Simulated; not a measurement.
Unnamed-code run on a (110) slab of NbN (cut from a parent of space group no. 225; 24 atoms in the cell): self-consistent single point.

Computed with PBE, PAW files (plane waves; the unnamed code).

```
NbN
1.0
    4.40794     0.00000     0.00000
    0.00000     6.23378     0.00000
    0.00000     0.00000    17.87100
Nb N
12 12
Cartesian
  0.00000   5.45455   5.00000
  2.20397   0.77922   6.57420
  2.20397   3.89611   6.57420
  0.00000   2.33767   5.00000
  0.00000   2.33767   8.14841
  2.20397   3.89611   9.72259
  2.20397   0.77922   9.72259
  0.00000   5.45455   8.14841
  0.00000   5.45455  11.29680
  2.20397   0.77922  12.87100
  2.20397   3.89611  12.87100
  0.00000   2.33767  11.29680
  0.00000   3.89611   6.57420
  2.20397   2.33767   5.00000
  2.20397   5.45455   5.00000
  0.00000   0.77922   6.57420
  0.00000   0.77922   9.72259
  2.20397   5.45455   8.14841
  2.20397   2.33767   8.14841
  0.00000   3.89611   9.72259
  0.00000   3.89611  12.87100
  2.20397   2.33767  11.29680
  2.20397   5.45455  11.29680
  0.00000   0.77922  12.87100
```

Reference input (self-consistent single point, DFT, PBE, plane waves, PAW files): basis.ecutwfc = 30.9 Ry; kpoints.mp_grid.grid = 7 5 1; hamiltonian.xc = pbe; hamiltonian.pseudopotentials = {kind: paw} (the program's default PAW files); scf.occupations.method = methfessel_paxton; scf.occupations.width = 0.0147 Ry. This run's input differs from it in these lines:

Unnamed-code input:
```diff
@@ -35,3 +35,3 @@
   mp_grid:
-    grid: [7, 5, 1]
+    grid: [6, 5, 1]
 hamiltonian:
@@ -44,3 +44,3 @@
     method: methfessel_paxton
-    width: 0.0147 Ry
+    width: 0.022 Ry
 output:
```

Log, with long lists cut:

```
SCF iter   1: F=—  HF=-59296.836424 eV  |F-HF|=—  |Δ(HF+E_count)|=         —  Δρ=1.60e-1  dr2=2.12e2  ethr=3.10e-3  ⟨swp⟩=7.4  Hψ=7504  notcnv=0
all-band conjugate gradients solve this SCF's bands
preconditioner: auto → LDOS
SCF iter   2: F=—  HF=-59287.594366 eV  |F-HF|=—  |Δ(HF+E_count)|=    9.24e0  S|Δr|=    0.00e0  Δρ=1.92e-1  dr2=2.72e2  ethr=3.10e-3  ⟨swp⟩=6.3  Hψ=5416  notcnv=0  defer=49
   [... lines left out ...]
SCF iter  11: F=—  HF=-59250.243911 eV  |F-HF|=—  |Δ(HF+E_count)|=   4.29e-8  S|Δr|=    0.00e0  Δρ=6.48e-6  dr2=4.93e-7  ethr=1.17e-9  ⟨swp⟩=2.8  Hψ=2682  notcnv=0  defer=20
SCF iter  12: F=—  HF=-59250.243911 eV  |F-HF|=—  |Δ(HF+E_count)|=   2.66e-8  S|Δr|=    0.00e0  Δρ=2.83e-6  dr2=1.37e-7  ethr=4.63e-11  ⟨swp⟩=17.6  Hψ=8384  notcnv=0
SCF iter  13: F=-59250.243911 eV  HF=-59250.243911 eV  |F-HF|=2.66e-9  |Δ(HF+E_count)|=  4.58e-10  S|Δr|=    0.00e0  Δρ=9.16e-7  dr2=4.92e-9  ethr=4.63e-11  ⟨swp⟩=5.0  Hψ=4715  notcnv=0
SCF 1 converged in 13 iterations: F = -59250.243911 eV  dr2 = 4.92e-9
Stability not checked (fill_not_monotonic)
Free energy (F): -59250.243911 eV
Internal energy: -59250.271215 eV  (E = F + TS)
E sigma→0 (E₀):  -59250.250737 eV
Entropy (-TS):   0.027304 eV (1.138 meV/atom)
Fermi energy:    8.774408 eV
--- Forces (eV/Å), atoms counted from 1 ---
  atom   1  Nb     0.00000000     0.00000000     2.22867668
  atom   2  Nb     0.00000000     0.00000000    -1.21203038
  atom   3  Nb     0.00000000    -0.00000000    -1.21203038
  atom   4  Nb     0.00000000     0.00000000     2.22867668
   [... lines left out ...]
  atom  24  N      0.00000000     0.00000000     0.23974121
--- Stress (GPa, compression-positive) ---
      -10.786264       0.000000       0.000000
        0.000000      -2.477038       0.000000
        0.000000       0.000000      -4.363900
  P = ⅓ Tr σ = -5.8757 GPa (-58.757 kbar)
  The stress holds the Pulay correction. Without it, at fixed plane waves, as pw.x and ABINIT print it: P = -6.0030 GPa
```

The run converged in 13 iterations. Against the reference run the free energy goes down by 1.5 meV/atom and the largest force moves little (2.237 to 2.229 eV/Å).

The starting cell comes from a database of computed structures (which also holds hypothetical and non-ambient phases and stackings), without a prior relaxation at this level. The slab is cut from that crystal, and its faces are unrelaxed. Its lattice was rescaled in the plane by a random factor within 2.5 % of one. Spin polarisation is off. Forces in this geometry exceed 1 eV/Å.

Cost on one core of a shared machine: roughly 40 s.
